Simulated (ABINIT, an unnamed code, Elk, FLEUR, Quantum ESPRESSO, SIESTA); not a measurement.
# Code comparison for ScIn (P4/mmm, 2 atoms in the cell)

Self-consistent single point, at a second geometry (lattice scaled by 0.98). First geometry:

```xyz
2
Lattice="3.2441 0.0000 0.0000 0.0000 3.2441 0.0000 0.0000 0.0000 4.4472" Properties=species:S:1:pos:R:3 pbc="T T T"
Sc     0.0000     0.0000     0.0000
In     1.6221     1.6221     2.2236
```
Moments meant for the start (each program seeds them in its own way; μB, in the order of the atoms Sc In): 1.0 0.0.

Shared settings, as the unnamed code writes them: kpoints.mp_grid.grid = 8 8 6; scf.occupations.method = gaussian; scf.occupations.width = 0.2 eV. Potentials and cutoffs stand in the table.

| code | model | ΔF from the first geometry (meV/atom) | pressure (GPa) | size of the net moment (μB/atom) | cutoff |
|---|---|---|---|---|---|
| FLEUR | PBEsol, all-electron FLAPW (FLEUR), scalar-relativistic valence | – | – | 0.13 | Kmax 4 1/bohr |
| ABINIT | PBEsol, norm-conserving pseudopotentials (PseudoDojo nc-sr-04 PBEsol standard) | -28.4 | -1.44 | 0.14 | 39 Ha |
| Quantum ESPRESSO | PBEsol, PseudoDojo standard norm-conserving (PBESOL) pseudopotentials | -28.4 | -1.42 | 0.14 | 80 Ry |
| Elk | PBEsol, all-electron FP-LAPW, Elk's shipped species files, APW+lo basis with extra local orbitals | – | – | 0.00 | rgkmax 7.5 |
| unnamed code | PBEsol, PAW files made with PBE | -29.1 | -1.51 | 0.13 | 420 eV |
| SIESTA | GGA PBEsol, numerical atomic orbitals DZP, PseudoDojo PBEsol standard norm-conserving potentials (rewritten from UPF to PSML) | -38.7 | -2.75 | 0.12 | grid 400 Ry |

A dash marks a value that a program does not give, or that is left out as unsure.

In five of the six programs the moment shrank from its start to a weak 0.12 to 0.14 μB/atom. Elk's run ended without a moment, in another state than the others.

The spread over the programs that give each value: ΔF from the first geometry within 10.3 meV/atom; pressure within 1.33 GPa; size of the net moment within 0.14 μB/atom, which is the gap between Elk's non-magnetic state and the weakly magnetic one of the others.

SIESTA uses small atom-centred bases, whose incompleteness enters pressures, forces and empty levels differently from a plane-wave cutoff. FLEUR and Elk treat all electrons, but the usual bases taken here (sphere radii, linearisation, local orbitals, empty states) were not tested for convergence, so the values are no reference for the others. The unnamed code's pressure is given at a fixed set of plane waves, as the other plane-wave codes print theirs. In the pressure, SIESTA (by 1.31) lies more than 1 GPa from the median of the plane-wave programs.

The starting cell comes from a database of computed structures (which also holds hypothetical and non-ambient phases and stackings), without a prior relaxation at this level. Its lattice was rescaled by a random factor within 2.5 % of one. For this run, on top of that: lattice scaled by 0.98.

Keys are those of the unnamed code.
